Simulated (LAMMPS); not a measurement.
Molecular dynamics of a melt of Cu (fcc) with 75 % of Cu sites Ta, 864 atoms, cooled from 3930 K to 300 K at 1e+14 K/s, at zero pressure.

All values are model results, not measurements: classical MD, pair style eam/alloy, file CuTa.eam.alloy, run in LAMMPS.

### Question
Predict the first peak of g(r), Ta-Ta, the most common Cu-Cu-Ta angle, the most common Cu-Ta-Ta angle, the volume per atom.

### Answer
first peak of g(r), Ta-Ta: 2.81 Å, height 4.1; most common Cu-Cu-Ta angle: in the 3° bin centred on 61.5° (mean of all 95°); most common Cu-Ta-Ta angle: in the 3° bin centred on 52.5° (mean of all 94°); volume per atom: 16.4 Å³ (one sample).
